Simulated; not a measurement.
A 48-atom cell of Au on the Ru site in hcp Ru, charge 0, off equilibrium (a step of a relaxation). The numbers are results of PBE, PAW (plane waves to 420 eV), not measurements. 4×4×4 shifted k-points, no spin polarisation. The relaxation began from host sites. No random moves were made, so the site's symmetry is held.

```
48
Lattice="8.164 0.000 0.000 0.000 9.427 0.000 0.000 0.000 8.586" Properties=species:S:1:pos:R:3 pbc="T T T"
Au     0.000     1.571     1.073
Ru     0.000     3.143     3.220
Ru     1.361     0.786     3.220
Ru     1.361     3.928     1.073
Ru     0.000     1.571     5.366
Ru     0.000     3.143     7.513
Ru     1.361     0.786     7.513
Ru     1.361     3.928     5.366
Ru     0.000     6.284     1.073
Ru     0.000     7.856     3.220
Ru     1.361     5.500     3.220
Ru     1.361     8.641     1.073
Ru     0.000     6.284     5.366
Ru     0.000     7.856     7.513
Ru     1.361     5.500     7.513
Ru     1.361     8.641     5.366
Ru     2.721     1.571     1.073
Ru     2.721     3.143     3.220
Ru     4.082     0.786     3.220
Ru     4.082     3.928     1.073
Ru     2.721     1.571     5.366
Ru     2.721     3.143     7.513
Ru     4.082     0.786     7.513
Ru     4.082     3.928     5.366
Ru     2.721     6.284     1.073
Ru     2.721     7.856     3.220
Ru     4.082     5.500     3.220
Ru     4.082     8.641     1.073
Ru     2.721     6.284     5.366
Ru     2.721     7.856     7.513
Ru     4.082     5.500     7.513
Ru     4.082     8.641     5.366
Ru     5.443     1.571     1.073
Ru     5.443     3.143     3.220
Ru     6.803     0.786     3.220
Ru     6.803     3.928     1.073
Ru     5.443     1.571     5.366
Ru     5.443     3.143     7.513
Ru     6.803     0.786     7.513
Ru     6.803     3.928     5.366
Ru     5.443     6.284     1.073
Ru     5.443     7.856     3.220
Ru     6.803     5.500     3.220
Ru     6.803     8.641     1.073
Ru     5.443     6.284     5.366
Ru     5.443     7.856     7.513
Ru     6.803     5.500     7.513
Ru     6.803     8.641     5.366
```

**Question.** Which atoms (counted from 1) feel the largest forces, and how much energy is released by the end of this relaxation?

**Answer.** 
```
atom     Fx    Fy    Fz  size (eV/Å)
----  -----  ----  ----  -----------
Ru17   1.07  0.03  0.00         1.07
Ru33  -1.07  0.03  0.00         1.07
```
Relaxation lowers the energy by 0.27 eV.
